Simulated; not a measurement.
Reference: ZnS (F-43m), PBE with spin-orbit coupling, rigid bands (plane waves, PAW); axes and stresses refer to this cell.

```
CELL_PARAMETERS angstrom
      0.00000     2.67826     2.67826
      2.67826     0.00000     2.67826
      2.67826     2.67826     0.00000
ATOMIC_POSITIONS crystal
  Zn 0.00000 0.00000 0.00000
  S  0.25000 0.25000 0.25000
```

The Seebeck coefficient, p-type 1e19 cm⁻³ comes out as 385 μV/K and the electron conductivity mass is 0.189 mₑ. The Seebeck coefficient, n-type 1e19 cm⁻³ is -109 μV/K.

### Question
After one change the values are Seebeck coefficient, p-type 1e19 cm⁻³ 281 μV/K; electron conductivity mass 0.185 mₑ; Seebeck coefficient, n-type 1e19 cm⁻³ -107 μV/K. Name the change that produced these shifts.
A. hydrostatic pressure of -2 GPa (compression positive)
B. hydrostatic pressure of 1 GPa (compression positive)
C. hydrostatic pressure of -1 GPa (compression positive)
D. biaxial stress in (001) of -2 GPa (compression positive)

### Answer
D, biaxial stress in (001) of -2 GPa (compression positive)

Masses are for dilute carriers at 300 K, harmonic means over directions unless an axis is named. Seebeck coefficients are for the stated density at 300 K, with one relaxation time for all states and whether or not that doping can be reached. Stresses and pressures are the targets of the relaxation.  The structure type is held under load, also where the real crystal would transform.
